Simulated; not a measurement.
A structure of (PbTiO3)4/(LaScO3)4 cubic perovskite (001) superlattice on LaScO3 (PbTiO3 and LaScO3 held in this type, which need not be the stable form; untilted, as the cell's symmetry holds it, where a distortion can lie lower) off equilibrium:

```yaml
crystal:
  lattice:
    - [4.07074, 0.00000, 0.00000]
    - [0.00000, 4.07074, 0.00000]
    - [0.00000, 0.00000, 31.81962]
  atoms:
    - { symbol: Pb, position: [0.00000, 0.00000, 0.00000] }
    - { symbol: O, position: [0.50000, 0.50000, 0.00000] }
    - { symbol: Ti, position: [0.50000, 0.50000, 0.06103] }
    - { symbol: O, position: [0.50000, 0.00000, 0.06103] }
    - { symbol: O, position: [0.00000, 0.50000, 0.06103] }
    - { symbol: Pb, position: [0.00000, 0.00000, 0.12207] }
    - { symbol: O, position: [0.50000, 0.50000, 0.12207] }
    - { symbol: Ti, position: [0.50000, 0.50000, 0.18310] }
    - { symbol: O, position: [0.50000, 0.00000, 0.18310] }
    - { symbol: O, position: [0.00000, 0.50000, 0.18310] }
    - { symbol: Pb, position: [0.00000, 0.00000, 0.24414] }
    - { symbol: O, position: [0.50000, 0.50000, 0.24414] }
    - { symbol: Ti, position: [0.50000, 0.50000, 0.30517] }
    - { symbol: O, position: [0.50000, 0.00000, 0.30517] }
    - { symbol: O, position: [0.00000, 0.50000, 0.30517] }
    - { symbol: Pb, position: [0.00000, 0.00000, 0.36620] }
    - { symbol: O, position: [0.50000, 0.50000, 0.36620] }
    - { symbol: Ti, position: [0.50000, 0.50000, 0.42724] }
    - { symbol: O, position: [0.50000, 0.00000, 0.42724] }
    - { symbol: O, position: [0.00000, 0.50000, 0.42724] }
    - { symbol: La, position: [0.00000, 0.00000, 0.48974] }
    - { symbol: O, position: [0.50000, 0.50000, 0.48974] }
    - { symbol: Sc, position: [0.50000, 0.50000, 0.55370] }
    - { symbol: O, position: [0.50000, 0.00000, 0.55370] }
    - { symbol: O, position: [0.00000, 0.50000, 0.55370] }
    - { symbol: La, position: [0.00000, 0.00000, 0.61767] }
    - { symbol: O, position: [0.50000, 0.50000, 0.61767] }
    - { symbol: Sc, position: [0.50000, 0.50000, 0.68164] }
    - { symbol: O, position: [0.50000, 0.00000, 0.68164] }
    - { symbol: O, position: [0.00000, 0.50000, 0.68164] }
    - { symbol: La, position: [0.00000, 0.00000, 0.74560] }
    - { symbol: O, position: [0.50000, 0.50000, 0.74560] }
    - { symbol: Sc, position: [0.50000, 0.50000, 0.80957] }
    - { symbol: O, position: [0.50000, 0.00000, 0.80957] }
    - { symbol: O, position: [0.00000, 0.50000, 0.80957] }
    - { symbol: La, position: [0.00000, 0.00000, 0.87353] }
    - { symbol: O, position: [0.50000, 0.50000, 0.87353] }
    - { symbol: Sc, position: [0.50000, 0.50000, 0.93750] }
    - { symbol: O, position: [0.50000, 0.00000, 0.93750] }
    - { symbol: O, position: [0.00000, 0.50000, 0.93750] }
```

The numbers are results of PBE (plane waves to 420 eV, PAW), not measurements. Spin–orbit coupling is left out; the runs are not spin-polarised. Its k-point mesh 9×9×1, Fermi–Dirac width 0.05 eV.

Task: What forces act on the atoms (eV/Å, in the order given), and what is the pressure?

Result: 
```tsv
atom	Fx	Fy	Fz
Pb1	0.000	0.000	-0.386
O2	0.000	0.000	2.646
Ti3	0.000	0.000	-1.920
O4	0.000	0.000	0.500
O5	0.000	0.000	0.500
Pb6	0.000	0.000	-0.730
O7	0.000	0.000	1.389
Ti8	0.000	0.000	-1.536
O9	0.000	0.000	0.498
O10	0.000	0.000	0.498
Pb11	0.000	0.000	-0.763
O12	0.000	0.000	1.270
Ti13	0.000	0.000	-1.492
O14	0.000	0.000	0.516
O15	0.000	0.000	0.516
Pb16	0.000	0.000	-0.998
O17	0.000	0.000	1.172
Ti18	0.000	0.000	-1.086
O19	0.000	0.000	1.263
O20	0.000	0.000	1.263
La21	0.000	0.000	0.213
O22	0.000	0.000	-1.659
Sc23	0.000	0.000	1.011
O24	0.000	0.000	-0.474
O25	0.000	0.000	-0.474
La26	0.000	0.000	0.875
O27	0.000	0.000	-0.779
Sc28	0.000	0.000	0.808
O29	0.000	0.000	-0.490
O30	0.000	0.000	-0.490
La31	0.000	0.000	0.906
O32	0.000	0.000	-0.722
Sc33	0.000	0.000	0.786
O34	0.000	0.000	-0.496
O35	0.000	0.000	-0.496
La36	0.000	0.000	0.977
O37	0.000	0.000	-0.666
Sc38	0.000	0.000	0.318
O39	0.000	0.000	-1.132
O40	0.000	0.000	-1.132
```

Pressure: -1.95 GPa.
